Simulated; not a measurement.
## PtS2, alloy series

Base system: PtS$_{2}$ in the CdI2 type structure (space group P-3m1, No. 164; a = 3.5523 Å, c = 5.1280 Å; layered, stacked along the Cartesian z axis).

The other end (x = 1) is PtP₂ (space group P-3m1, No. 164; a hypothetical phase, not in the database extracts checked; layered): 14.90 Å³/atom, gap zero; this end may not be an ambient phase.

P replaces a fraction x of S; each row is one arrangement (x, atoms in the cell, starting space group or random), fully relaxed.

Level of theory: plane-wave PAW DFT at the r2SCAN+rVV10 level (unnamed code 500 eV), no spin-orbit coupling.

Notes on the quantities. mixing energy: to 0.01 eV only: unlike meshes or grids; against an end that may be hypothetical; deviation of the volume from the linear: Vegard-type) interpolation.

| variant | mixing energy | deviation of the volume from the linear | density |
|---|---|---|---|
| base | – | – | 7.68 g/cm³ |
| x(P) = 0.25, 6 atoms, P3m1 | +0.04 eV/atom | -3.0 % | 8.32 g/cm³ |
| x(P) = 0.25, 6 atoms, Pm | -0.01 eV/atom | -2.1 % | 8.25 g/cm³ |
| x(P) = 0.5, 6 atoms, P2_1/m | -0.06 eV/atom | +4.0 % | 8.18 g/cm³ |
| x(P) = 0.5, 6 atoms, P-3m1 | +0.08 eV/atom | +1.7 % | 8.37 g/cm³ |

Each cell is one ordered arrangement of few atoms, which overstates ordering effects compared with a random alloy. Spin-orbit coupling, missing from the scalar runs, can matter with Pt. No phonon test of stability was made. The final runs are not spin-polarised. An odd electron count without spin: Pt2PS3. Under x(P) = 0.5, 6 atoms, P2_1/m the cell changed shape so far that it is another structure.
